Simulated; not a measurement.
Start from InP in the zinc blende structure (space group F-43m, No. 216; a = 5.907 Å).

Structures relaxed with r2SCAN/PAW, spin-orbit coupling left out.

Base:

Simulated powder pattern, Cu Kα1, λ = 1.54056 Å (kinematic, ideal powder, no thermal factors, no anomalous dispersion; the 10 strongest lines at most, above 2 %, up to 2θ = 90°):

```tsv
2θ (°)	I/Imax (%)	hkl
26.11	100	(111)
30.24	26	(200)
43.29	56	(220)
51.25	45	(311)
53.71	6.9	(222)
62.88	8.8	(400)
69.28	18	(331)
71.35	8.4	(420)
79.41	18	(422)
85.31	14	(511)
```

After one change:

Simulated powder pattern, Cu Kα1, λ = 1.54056 Å (kinematic, ideal powder, no thermal factors, no anomalous dispersion; the 10 strongest lines at most, above 2 %, up to 2θ = 90°):

```json
[
 {"2θ (°)": "25.61", "I/Imax (%)": "100"},
 {"2θ (°)": "25.86", "I/Imax (%)": "99"},
 {"2θ (°)": "28.14", "I/Imax (%)": "19"},
 {"2θ (°)": "30.60", "I/Imax (%)": "33"},
 {"2θ (°)": "42.05", "I/Imax (%)": "75"},
 {"2θ (°)": "43.52", "I/Imax (%)": "18"},
 {"2θ (°)": "44.13", "I/Imax (%)": "17"},
 {"2θ (°)": "48.30", "I/Imax (%)": "16"},
 {"2θ (°)": "51.31", "I/Imax (%)": "29"},
 {"2θ (°)": "51.72", "I/Imax (%)": "28"}
]
```

Task: Name the change that was made.
A. x(Al) = 0.25, 8 atoms, R3m
B. x(Al) = 0.667, 6 atoms, I-4m2
C. x(Al) = 0.75, 8 atoms, Cm
D. x(Al) = 0.25, 8 atoms, Amm2

Result: D, x(Al) = 0.25, 8 atoms, Amm2. Its volume per atom is 27.00 Å³ against 25.76 Å³, and its space group is Amm2 (No. 38).

These are small ordered cells, not random alloys; other orderings at the same x differ. Whether these cells are dynamically stable was not tested. The final runs are not spin-polarised. Under x(Al) = 0.667, 6 atoms, I-4m2 and x(Al) = 0.75, 8 atoms, Cm the cell changed shape so far that it is another structure.
